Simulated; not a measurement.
# By hand: energy of one form of TiC over another

Consider the energy of one form of TiC over another. The value is E(A) − E(B), in meV per atom.

A: TiC (CsCl type, Pm-3m), 2 atoms in the cell; this is a structure built by hand that this text hasn't matched to a measured one; spin state with PBE: run without spin.
```xyz
2
Lattice="2.7102 0.0000 0.0000 0.0000 2.7102 0.0000 0.0000 0.0000 2.7102" Properties=species:S:1:pos:R:3 pbc="T T T"
Ti     0.0000     0.0000     0.0000
C      1.3551     1.3551     1.3551
```

B: TiC (rock salt, Fm-3m), 2 atoms in the cell; spin state with PBE: run without spin. Conventional cell: a = b = c = 4.333 Å, α = β = γ = 90.00°.

Setting: static, neutral cells (PAW) whose structures rest at the PBE level. The program runs with its default PAW set. Other levels take these structures. The lattices are those relaxed with PBE, so at other levels the solids can be strained, which adds to the spread. A dispersion term (D3(BJ), or D4 for r2SCAN) was computed beside these levels and is taken off wherever the name lacks it. No phonons were computed, so the higher form may be unstable once its symmetry is let go.

Total energies of the cells in eV, at zero smearing width. They compare only within one column; the weights balance every element.

```json
[
 {"cell": "A: TiC (CsCl type)", "atoms": "2", "weight": "+1", "r2SCAN": "-2755.42465", "RPBE": "-2755.49073"},
 {"cell": "B: TiC (rock salt)", "atoms": "2", "weight": "−1", "r2SCAN": "-2758.01506", "RPBE": "-2757.84849"}
]
```

r2SCAN: (-2755.42465) − (-2758.01506) = 2.590 eV; dividing by 2 atoms gives 1295 meV/atom.

RPBE: (-2755.49073) − (-2757.84849) = 2.358 eV; dividing by 2 atoms gives 1179 meV/atom.

What follows from the r2SCAN value: Against the thermal energy at 300 K, k_BT = 25.9 meV, the difference of 1295.2 meV per atom is 50 k_BT. To turn the order at 1000 K, where k_BT = 86.2 meV, the higher one would need 15 k_B per atom more entropy.
